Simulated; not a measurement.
## Amorphous alumina (Al52O78)

Preparation: random packing, an ab initio melt and quench, and a relaxation. The hot cell started wider than the set density and was brought back towards it in steps. It is a model cell: composition and starting density were chosen by hand, and all elements were melted together. No dispersion term was used.

Methods: PBE, scalar-relativistic without spin-orbit coupling; r2SCAN, scalar-relativistic without spin-orbit coupling; HSE06, scalar-relativistic without spin-orbit coupling. Geometry, pressure, stress and energy are those of the PBE run. Its sampling: a 2×2×2 Γ-centred mesh; Fermi-Dirac width 0.02 eV; no spin polarisation. Other functionals are single points at the zone centre (r2SCAN at 500 eV; exact exchange cut at the cell's faces), free to take moments where seeds were set. At PBE the levels at the filled edge of the gap are localised (band-tail or defect states), and the nearest spread-out levels lie 3.9 eV apart at the zone centre.

* **Number of atoms in the cell**: 130
* **Density (volume relaxed, without dispersion)**: 2.97 g/cm³
* **Volume per atom**: 11.40 Å³
* **Pressure on a 2×2×2 Γ-centred mesh**: 0.1 kbar
* **Largest force and stress component on that mesh (the relaxation ran on the zone centre alone)**: 0.03 eV/Å and 0.0 GPa
* **Energy relative to corundum (lowest mix at this level among the phases computed, not always the ambient ones)**: 18.3 kJ/mol of atoms
* **Level gap on a 2×2×2 Γ-centred mesh (PBE)**: 2.85 eV
* **Level gap at the zone centre (PBE)**: 2.85 eV
* **Level gap at the zone centre (r2SCAN)**: 3.47 eV
* **Level gap at the zone centre (HSE06)**: 4.51 eV

Bonds are counted up to Al-Al 2.66 Å, Al-O 2.26 Å, O-O 1.58 Å. Two cations that share two anions don't count as bonded, nor two that share one unless they lie closer than Al-Al 2.59 Å.

```
Quantity                                                          Result
---------------------------------  -------------------------------------
Mean coordination of Al by anions  4.40 (32 with 4, 19 with 5, 1 with 6)
Mean coordination of O              2.94 (6 with 2, 71 with 3, 1 with 4)
Mean Al-O bond                     1.838 Å (spread 0.082 Å, 229 counted)
Bond angle at Al                               mean 107.9°, spread 21.3°
```

Its density started from a set value of 2.97 g/cm³. The quench (nominally 2200 K/ps over its main leg) was far faster than any real one, so the model tends to hold more defects than a real film. One small periodic cell is one sample of the glass; other quenches scatter about these values. Volume and shape were free in the relaxation.
